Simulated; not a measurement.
Consider SnSe₂ in the CdI2 type structure (space group P-3m1, No. 164; a = 3.840 Å, c = 6.006 Å; layered, stacked along the Cartesian z axis). Axes: x lies along a and z along c of the hexagonal cell.

Computed with PBE-D3(BJ) (PAW; 420 eV plane waves; scalar-relativistic without spin-orbit coupling).

It is then changed as follows: tensor shear ε_xy = +1.12 % (engineering shear γ = 0.0224); the atoms relax in the strained cell.

Q: Predict the stress tensor and what it implies for the stiffness.

A: Stress of the strained cell less that of the base (GPa, compression positive):
```
   0.00   -0.83    0.05
  -0.83    0.05    0.00
   0.05    0.00   -0.01
```

Then −Δσ/γ with γ = 2ε = 0.0224 gives relaxed-ion elastic constants: C66 ≈ 37 GPa.

No phonon test of stability was made.
